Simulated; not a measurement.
Spinel CoV₂O₄ was calculated with BLYP (PAW).

Numerical settings: plane-wave cutoff 520 eV, 12×12×12 k mesh, Fermi–Dirac smearing 0.05 eV, spin-polarised, started from parallel moments but converged to a ferrimagnetic state (V moments opposite to Co), scalar-relativistic PAW data made under PBE.

A third-order Birch–Murnaghan fit to the energies gives V0 = 10.863 Å³/atom, B0 = 166 GPa, B′ = 4.3.

| V (Å³/atom) | P (GPa) |
|---|---|
| 10.429 | (withheld) |
| 10.646 | 3.50 |
| 10.864 | 0.00 |
| 11.081 | -3.15 |
| 11.298 | (withheld) |

Problem. Estimate the withheld pressures from this fit; the answers are the runs' own values.

Solution. 
- 10.429, P (GPa): 7.37
- 11.298, P (GPa): -5.98

The formula P = (3/2) B0 (x^(7/3) − x^(5/3)) [1 + (3/4)(B′ − 4)(x^(2/3) − 1)] with x = V0/V meets the computed pressures within 0.02 GPa when these rounded values are put in.

Note: the magnetic order is the one the run settled into, not taken from measurement; functionals without U or exact exchange can leave correlated insulators metallic, so the missing gap need not be real.

The computed numbers hold no vibrational or temperature effects.

Computing time: around 30 core-minutes (rough).

The program is an electronic-structure code.
